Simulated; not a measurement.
**Pressure series in BaLiF3**

Consider BaLiF3 in the cubic perovskite structure (space group Pm-3m, No. 221; a cell from a computed database, its experimental status unchecked).

```yaml
crystal:
  lattice:
    - [3.95847, 0.00000, 0.00000]
    - [0.00000, 3.95847, 0.00000]
    - [0.00000, 0.00000, 3.95847]
  atoms:
    - { symbol: Ba, position: [0.00000, 0.00000, 0.00000] }
    - { symbol: Li, position: [0.50000, 0.50000, 0.50000] }
    - { symbol: F, position: [0.00000, 0.50000, 0.50000] }
    - { symbol: F, position: [0.50000, 0.00000, 0.50000] }
    - { symbol: F, position: [0.50000, 0.50000, 0.00000] }
```

Cell and atoms are relaxed at each pressure.

All numbers come from PBEsol, without spin-orbit coupling.

Notes on the quantities. hole mass: degenerate bands, along [100].

```tsv
variant	hole mass	lattice parameter a
base	0.93, 2.9, 2.9 mₑ (at Γ)	3.958 Å
pressure −2 GPa	–	3.994 Å
pressure −1 GPa	0.94, 3.0, 3.0 mₑ (at Γ)	3.976 Å
pressure 0.3 GPa	0.93, 2.9, 2.9 mₑ (at Γ)	3.953 Å
pressure 0.7 GPa	0.92, 2.9, 2.9 mₑ (at Γ)	3.947 Å
pressure 1.5 GPa	0.91, 2.8, 2.8 mₑ (at Γ)	3.934 Å
pressure 3 GPa	0.90, 2.7, 2.7 mₑ (at Γ)	3.912 Å
pressure 5 GPa	0.88, 2.6, 2.6 mₑ (at Γ)	3.885 Å
pressure 7.5 GPa	0.85, 2.5, 2.5 mₑ (at Γ)	3.855 Å
pressure 10 GPa	0.83, 2.4, 2.4 mₑ (at Γ)	3.828 Å
```

The levels and masses belong to the bands next to the band gap. Load acts through the strain it causes; cell and atoms are relaxed under it. Masses are band curvatures over ±0.01 Å⁻¹ around the edge. No phonon test of stability was made. No other phases were tried under pressure. Many cubic perovskites are stable only at high temperature; tilts and polar distortions were not tested.
